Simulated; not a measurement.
Start of a relaxation of (Ti,Nb)2AlC alloy cell Al4Nb7TiC4 (211 MAX phase start), prepared with a machine-learned potential:

```xyz
16
Lattice="3.1302 0.0000 0.0000 0.0000 5.4243 -0.0003 0.0000 -0.0007 13.8768" Properties=species:S:1:pos:R:3 pbc="T T T"
Nb     3.1302     1.8062     1.2225
Nb     1.5651     4.5237     1.2282
Nb     1.5651     0.8976    12.6013
Nb     0.0000     3.6210    12.6289
Nb     1.5651     0.9013     8.2054
Ti     0.0000     3.6158     8.0933
Nb     3.1302     1.8031     5.7743
Nb     1.5651     4.5227     5.7092
Al     3.1302     1.8841    10.3917
Al     1.5651     4.4403    10.3731
Al     1.5651     0.9293     3.4867
Al     0.0000     3.5910     3.4702
C      0.0000     0.0050    -0.0200
C      1.5651     2.7076    -0.0169
C      0.0000    -0.0238     6.9878
C      1.5651     2.7403     7.0003
```

Computed with PBE (plane waves to 420 eV, PAW). Spin–orbit coupling is left out; the runs are not spin-polarised. Its k-point mesh 10×6×3, Fermi–Dirac width 0.05 eV.

Held fixed: nothing of the cell; free forces relaxed under 0.03 eV/Å.

Question: What does it relax into, and how much energy is released?

Answer: The energy falls by 0.094 eV, and the end has space group Pm, which the start had and the run cannot lower.

```xyz
16
Lattice="3.1076 0.0000 0.0000 0.0000 5.3798 0.0014 0.0000 0.0035 13.9430" Properties=species:S:1:pos:R:3 pbc="T T T"
Nb     3.1076     1.7929     1.2382
Nb     1.5538     4.4849     1.2374
Nb     1.5538     0.9015    12.6941
Nb     0.0000     3.5902    12.6998
Nb     1.5538     0.9007     8.2130
Ti     0.0000     3.5832     8.1762
Nb     3.1076     1.7974     5.7421
Nb     1.5538     4.4823     5.7494
Al     3.1076     1.8204    10.4392
Al     1.5538     4.4597    10.4390
Al     1.5538     0.8985     3.4923
Al     0.0000     3.5878     3.4909
C      0.0000     0.0025    -0.0077
C      1.5538     2.6894    -0.0040
C      0.0000    -0.0117     6.9975
C      1.5538     2.7030     7.0133
```
